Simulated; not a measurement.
A stack in vacuum: Pb-slab (√7×√7) on MoS2 (3×3), started at antiparallel, shifted by (1/3,2/3) (MoS2 trigonal-prismatic (1H); with S of the lower layer towards Pb of the upper; layers strained to one cell); the local minimum reached from a spacing of 2.9 Å, and another start can end elsewhere.

These are PBE+D3(BJ) (plane waves to 420 eV, PAW) values and carry that method's errors. Scalar-relativistic, without spin–orbit coupling; the runs are not spin-polarised; with elements this heavy it can move edges by tenths of an eV. Its k-point mesh 4×4×1, Fermi–Dirac width 0.05 eV. A dipole correction is on.

### Question
Predict its spacing, binding and band alignment.

### Answer
The gap between facing atomic planes comes out as 3.08 Å. The step of the vacuum level across the stack (top less bottom) is -0.66 eV and the in-plane strain of Pb-slab against the same thin slab relaxed alone is +3.1 %. The interaction energy of the frozen layers comes out as -33.9 meV/Å², the interaction energy without the D3 term at this geometry is -0.1 meV/Å² and the work functions of the lower and upper faces comes out as 4.58 and 3.92 eV. The electron and hole barriers of MoS2, by shifting the isolated sheet's edges rigidly with the potential inside it comes out as 0.42 and 1.37 eV, the work function of the free Pb-slab face is 3.85 eV and the electron barrier by the Schottky–Mott rule, from the layers frozen as in the stack comes out as -0.28 eV.
